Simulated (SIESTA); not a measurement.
Worked example: self-consistent single point of Li3N (P6/mmm, 4 atoms in the cell) in SIESTA.

Computed with GGA PBEsol, numerical atomic orbitals TZP, PseudoDojo PBEsol standard norm-conserving potentials (rewritten from UPF to PSML) run with SIESTA.

```yaml
crystal:
  lattice:
    - [3.57255, 0.00000, 0.00000]
    - [-1.78628, 3.09392, 0.00000]
    - [0.00000, 0.00000, 3.81494]
  atoms:
    - { symbol: Li, position: [0.00000, 0.00000, 0.50000] }
    - { symbol: Li, position: [0.33333, 0.66667, 0.00000] }
    - { symbol: Li, position: [0.66667, 0.33333, 0.00000] }
    - { symbol: N, position: [0.00000, 0.00000, 0.00000] }
```

Reference input (self-consistent single point, DFT, GGA PBE, numerical atomic orbitals TZP, PseudoDojo PBE standard norm-conserving potentials (rewritten from UPF to PSML)): XC.functional = GGA; XC.authors = PBE; potentials = PseudoDojo PBE standard; PAO.BasisSize = TZP; PAO.EnergyShift = 0.01 Ry; MeshCutoff = 400 Ry; kgrid.MonkhorstPack = 6 6 5; OccupationFunction = FD; ElectronicTemperature = 10 K; PAO.Polarization.NonPerturbative = true; MaxSCFIterations = 150; SCF.Mixer.Method = Pulay. This run's input differs from it in these lines:

```diff
@@ -1,2 +1,2 @@
-# files in the folder: Li.psml N.psml (PseudoDojo PBE standard)
+# files in the folder: Li.psml N.psml (PseudoDojo PBEsol standard)
 SystemName  Li3N
@@ -25,3 +25,3 @@
 XC.functional                GGA
-XC.authors                   PBE
+XC.authors                   PBEsol
 PAO.BasisSize                TZP
```

Output, abridged:

```
        iscf     Eharris(eV)        E_KS(eV)     FreeEng(eV)     dDmax    Ef(eV) dHmax(eV)
   scf:    1     -839.164327     -861.684659     -861.684659  0.989307 -9.172808 12.494802
   scf:    2     -868.066384     -866.144120     -866.144120  0.162563 -9.166661  1.607540
   scf:    3     -866.267530     -866.239240     -866.239240  0.033506 -9.061642  0.379318
   scf:    4     -866.269314     -866.257201     -866.257201  0.069363 -9.821856  0.238623
   scf:    5     -866.260498     -866.259050     -866.259050  0.002948 -9.822324  0.110275
   scf:    6     -866.260437     -866.259852     -866.259852  0.007271 -9.871993  0.037232
   scf:    7     -866.259924     -866.259905     -866.259905  0.001231 -9.863986  0.007128
   scf:    8     -866.259907     -866.259906     -866.259906  0.000683 -9.869551  0.000076
   scf:    9     -866.259906     -866.259906     -866.259906  0.000011 -9.869569  0.000055
SCF Convergence by DM+H criterion
max |DM_out - DM_in|         :     0.0000110344
max |H_out - H_in|      (eV) :     0.0000552744
SCF cycle converged after 9 iterations

Using DM_out to compute the final energy and forces

siesta: E_KS(eV) =             -866.2599

siesta: E_KS - E_eggbox =      -866.2599

siesta: Atomic forces (eV/Ang):
     1    0.000000    0.000000   -0.000000
     2    0.000000   -0.000000    0.000000
     3   -0.000000    0.000000    0.000000
     4    0.000000    0.000000    0.000000
   Tot    0.000000   -0.000000    0.000000
   Max    0.000000
   Res    0.000000    sqrt( Sum f_i^2 / 3N )
   Max    0.000000    constrained

Stress tensor Voigt[x,y,z,yz,xz,xy] (kbar):      -19.17      -19.00      -13.37       -0.00        0.00        0.14
(Free)E + p*V (eV/cell)     -865.8078
   [... lines left out ...]
siesta: FreeEng =      -866.259906
siesta: Cell volume =         42.167187 Ang**3
siesta:          17.17900042         17.17901394  kBar
   [... lines left out ...]
   4  5.593   1.399  -0.123   0.304   1.200   1.070   1.200  -0.283  -0.259
             -0.283   0.438   0.458   0.438   0.007   0.001   0.019   0.001

              0.007

mulliken: Qtot =       14.000

Mulliken Atomic Populations:
Atom #   charge [q] valence [e]  Species
     1     0.369927    2.630073  Li
     2     0.111325    2.888675  Li
     3     0.111325    2.888675  Li
     4    -0.592577    5.592577  N
 Total    -0.000000
```

The run converged in 9 iterations. Against the reference run the pressure goes from 3.01 to 1.72 GPa and the gap on the mesh goes from 1.249 to 1.222 eV.

The starting cell comes from a database of computed structures (which also holds hypothetical and non-ambient phases and stackings), without a prior relaxation at this level. Its lattice was rescaled by a random factor within 2.5 % of one. Values carry the incompleteness of an atom-centred basis.
